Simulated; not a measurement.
Consider ZrN in the rock salt structure (space group Fm-3m, No. 225; a = 4.596 Å; relaxed with 0.1 eV smearing). Axes: x, y, z lie along the cube axes.

(Cell as relaxed with PBE.)

Levels (PAW, earlier PAW set): PBE (420 eV, spin-orbit coupling left out); PBEsol (420 eV, no spin-orbit coupling).

Each level relaxes its own structure.

```
base                      PBE    PBEsol
-------------------  --------  --------
volume per atom      12.13 Å³  11.80 Å³
lattice parameter a   4.596 Å   4.553 Å
band gap                 zero      zero
```

Now apply this change: the cell is stretched by 4.32 % along z with no lateral relaxation, atoms relaxed at fixed cell.

| quantity | PBE | PBEsol |
|---|---|---|
| energy relative to the base (free energy F) | +31 meV/atom | … |
| stress (xx, yy, zz, yz, xz, xy; compression positive) | (-4.3, -4.3, -17.6, 0.0, 0.0, 0.0) GPa | … |

**Question.** Given the PBE results, estimate those of PBEsol.

**Answer.** 
- energy relative to the base (free energy F), PBEsol: +34 meV/atom
- stress (xx, yy, zz, yz, xz, xy; compression positive), PBEsol: (-4.4, -4.4, -19.5, 0.0, 0.0, 0.0) GPa

PBE's energy relative to the base lies 2.4 meV/atom below PBEsol's. Neither level is exact; PBEsol is the comparison here, not a measurement.

The cells carry an imposed strain or load. Stability against distortions was not tested. All final runs are without spin polarisation. An odd electron count without spin: ZrN.
